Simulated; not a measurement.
# How the formation enthalpy of BP (model structure, started from the NiAs type, P6₃/mmc, No. 194, 4 atoms in the cell) moves with the method

No measured value is used here.

```tsv
level (code)	value (eV/atom)
PBE	0.760
PBEsol	0.671
PBE-D3(BJ)	0.677
```

The values are static-lattice energies at 0 K, without zero-point or thermal terms, relative to alpha-B and black P (thermochemical tables take beta-B and mostly white P). Each level is taken at its own relaxed cell. The program's density-functional and Hartree–Fock values are scalar-relativistic unless marked +SOC, with PAW data made under PBE.

A model structure was made by putting elements into a prototype or built by hand; it is no filed structure, need not be a known phase, and can be a saddle point held by its symmetry.

The program is an electronic-structure code.
